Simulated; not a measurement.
## WBr6 (R-3, No. 148; cell taken from a computed entry)

These are PBE0-D3(BJ) (plane waves, PAW) values and carry that method's errors.

Cell: relaxed with PBE-D3(BJ): a = 6.395 Å, b = 6.395 Å, c = 17.490 Å, α = 90.00°, β = 90.00°, γ = 120.00°.

| Quantity | Value |
|---|---|
| lattice energy | 136 kJ/mol |

Spin–orbit coupling is not included.

Static lattice: no zero-point or thermal effects.

Computing time: roughly 4 core-minutes.
